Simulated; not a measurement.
# Response to strain in WC

Base system: WC (space group P-6m2, No. 187; relaxed with 0.1 eV smearing).

```
CELL_PARAMETERS angstrom
      2.88431     0.00000     0.00000
     -1.44215     2.49788     0.00000
      0.00000     0.00000     2.81153
ATOMIC_POSITIONS crystal
  W  0.00000 0.00000 0.00000
  C  0.33333 0.66667 0.50000
```

Cartesian axes are those of the cell as printed.

Strains are applied to the cell and any free atomic positions relax; under biaxial strain the out-of-plane vector relaxes too.

Computed with LDA (PAW; 420 eV plane waves; spin-orbit coupling left out).

Candidates:
(a) biaxial strain −3.00 %, plane normal [001], relaxed out of plane
(b) biaxial strain −2.50 %, plane normal [001], relaxed out of plane
(c) biaxial strain +0.50 %, plane normal [001], relaxed out of plane
(d) biaxial strain +1.00 %, plane normal [001], relaxed out of plane

Order them by out-of-plane strain, lowest first.

(d) biaxial strain +1.00 %, plane normal [001], relaxed out of plane (-0.38 %), (c) biaxial strain +0.50 %, plane normal [001], relaxed out of plane (-0.19 %), (b) biaxial strain −2.50 %, plane normal [001], relaxed out of plane (+1.03 %), (a) biaxial strain −3.00 %, plane normal [001], relaxed out of plane (+1.25 %)

Stability against distortions was not tested. The final runs are not spin-polarised.
